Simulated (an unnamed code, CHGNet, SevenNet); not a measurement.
## Mo3Ge (Pm-3n, No. 223, 8 atoms in the cell; start mp-494): formation enthalpy by level of theory

No measured value is used here.

```tsv
level (code)	value (eV/atom)
CHGNet 0.3.0	-0.242
SevenNet-0	-0.273
SevenNet-l3i5	-0.195
LDA (unnamed code)	[?]
PBE-D4 (unnamed code)	-0.195
```

### Question
Fill in the missing entries.

### Answer

- LDA (unnamed code), value (eV/atom): -0.204

CHGNet 0.3.0, SevenNet-0, SevenNet-l3i5, LDA, PBE-D4: the relaxation could not lower the start's symmetry, so the cell can be a saddle point above a distorted one. Each level is taken at its own relaxed cell. The unnamed code's density-functional and Hartree–Fock values are scalar-relativistic unless marked +SOC, with PAW data made under PBE.

Machine-learned potentials (CHGNet 0.3.0, SevenNet-0, SevenNet-l3i5) are trained on DFT data: a solid inside that data is no test of them.

A start named mp-… is a Materials Project structure, which need not be a measured phase.
